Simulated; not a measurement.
# CsPbBr3 with two functionals, pressure 50 GPa

Take CsPbBr3 in the cubic perovskite structure (space group Pm-3m, No. 221; a = 6.0028 Å) as the base.

(Cell as relaxed with PBE.)

Levels (PAW, earlier PAW set): PBE (420 eV, spin-orbit coupling left out); PBEsol (420 eV, no SOC).

Each level relaxes its own structure.

```csv
base,PBE,PBEsol
volume per atom,43.26 Å³,40.50 Å³
lattice parameter a,6.003 Å,5.872 Å
band gap,1.79 eV,1.44 eV
```

It is then changed as follows: cell and atoms relaxed at a pressure of 50 GPa.

```tsv
quantity	PBE	PBEsol
lattice parameter a	4.863 Å	[?]
band gap	zero	[?]
```

Problem. Given the PBE results, estimate those of PBEsol.

Solution. 
- lattice parameter a, PBEsol: 4.821 Å
- band gap, PBEsol: zero

PBE's lattice parameter a lies 0.0414 Å above PBEsol's (0.9 %); the two agree on the band gap. Neither level is exact; PBEsol is the comparison here, not a measurement.

The mesh was chosen for an insulator and is coarse for the gapless case. With Pb present, leaving out spin-orbit coupling can change the band edges. Load acts through the strain it causes; cell and atoms are relaxed under it. Stability against distortions was not tested. No other phases were tried under pressure. The final runs are not spin-polarised. Many cubic perovskites are stable only at high temperature; tilts and polar distortions were not tested. This is not the structure that CsPbBr3 has at room temperature and ambient pressure. The zero or small gap of CsPbBr3 under pressure 50 GPa can change with the level of theory.
